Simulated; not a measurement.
Start of a relaxation of (AlN)6/(TiN)6 rock salt (001) superlattice on AlN (AlN held in this type, which need not be the stable form):

```yaml
crystal:
  lattice:
    - [2.87831, 0.00000, 0.00000]
    - [0.00000, 2.87831, 0.00000]
    - [0.00000, 0.00000, 25.34125]
  atoms:
    - { symbol: Al, position: [0.00000, 0.00000, 0.00000] }
    - { symbol: N, position: [0.50000, 0.50000, 0.00000] }
    - { symbol: Al, position: [0.50000, 0.50000, 0.08031] }
    - { symbol: N, position: [0.00000, 0.00000, 0.08031] }
    - { symbol: Al, position: [0.00000, 0.00000, 0.16063] }
    - { symbol: N, position: [0.50000, 0.50000, 0.16063] }
    - { symbol: Al, position: [0.50000, 0.50000, 0.24094] }
    - { symbol: N, position: [0.00000, 0.00000, 0.24094] }
    - { symbol: Al, position: [0.00000, 0.00000, 0.32126] }
    - { symbol: N, position: [0.50000, 0.50000, 0.32126] }
    - { symbol: Al, position: [0.50000, 0.50000, 0.40157] }
    - { symbol: N, position: [0.00000, 0.00000, 0.40157] }
    - { symbol: Ti, position: [0.00000, 0.00000, 0.48490] }
    - { symbol: N, position: [0.50000, 0.50000, 0.48490] }
    - { symbol: Ti, position: [0.50000, 0.50000, 0.57126] }
    - { symbol: N, position: [0.00000, 0.00000, 0.57126] }
    - { symbol: Ti, position: [0.00000, 0.00000, 0.65761] }
    - { symbol: N, position: [0.50000, 0.50000, 0.65761] }
    - { symbol: Ti, position: [0.50000, 0.50000, 0.74396] }
    - { symbol: N, position: [0.00000, 0.00000, 0.74396] }
    - { symbol: Ti, position: [0.00000, 0.00000, 0.83031] }
    - { symbol: N, position: [0.50000, 0.50000, 0.83031] }
    - { symbol: Ti, position: [0.50000, 0.50000, 0.91667] }
    - { symbol: N, position: [0.00000, 0.00000, 0.91667] }
```

All values below come from PBE (plane waves to 420 eV, PAW). Spin–orbit coupling is left out; the runs are not spin-polarised. Its k-point mesh 13×13×2, Fermi–Dirac width 0.05 eV.

Held fixed: cell quantities a, b, angles; free forces relaxed under 0.02 eV/Å.

**Question.** What does it relax into, and how much energy is released?

**Answer.** The energy falls by 0.267 eV, and the end has space group P4/nmm, which the start had and the run cannot lower.

```yaml
crystal:
  lattice:
    - [2.87831, 0.00000, 0.00000]
    - [0.00000, 2.87831, 0.00000]
    - [0.00000, 0.00000, 25.34302]
  atoms:
    - { symbol: Al, position: [0.00000, 0.00000, 0.99974] }
    - { symbol: N, position: [0.50000, 0.50000, 0.99994] }
    - { symbol: Al, position: [0.50000, 0.50000, 0.08030] }
    - { symbol: N, position: [0.00000, 0.00000, 0.08030] }
    - { symbol: Al, position: [0.00000, 0.00000, 0.16063] }
    - { symbol: N, position: [0.50000, 0.50000, 0.16063] }
    - { symbol: Al, position: [0.50000, 0.50000, 0.24095] }
    - { symbol: N, position: [0.00000, 0.00000, 0.24094] }
    - { symbol: Al, position: [0.00000, 0.00000, 0.32127] }
    - { symbol: N, position: [0.50000, 0.50000, 0.32127] }
    - { symbol: Al, position: [0.50000, 0.50000, 0.40183] }
    - { symbol: N, position: [0.00000, 0.00000, 0.40163] }
    - { symbol: Ti, position: [0.00000, 0.00000, 0.48977] }
    - { symbol: N, position: [0.50000, 0.50000, 0.48393] }
    - { symbol: Ti, position: [0.50000, 0.50000, 0.57154] }
    - { symbol: N, position: [0.00000, 0.00000, 0.57344] }
    - { symbol: Ti, position: [0.00000, 0.00000, 0.65787] }
    - { symbol: N, position: [0.50000, 0.50000, 0.65787] }
    - { symbol: Ti, position: [0.50000, 0.50000, 0.74370] }
    - { symbol: N, position: [0.00000, 0.00000, 0.74370] }
    - { symbol: Ti, position: [0.00000, 0.00000, 0.83003] }
    - { symbol: N, position: [0.50000, 0.50000, 0.82813] }
    - { symbol: Ti, position: [0.50000, 0.50000, 0.91180] }
    - { symbol: N, position: [0.00000, 0.00000, 0.91764] }
```
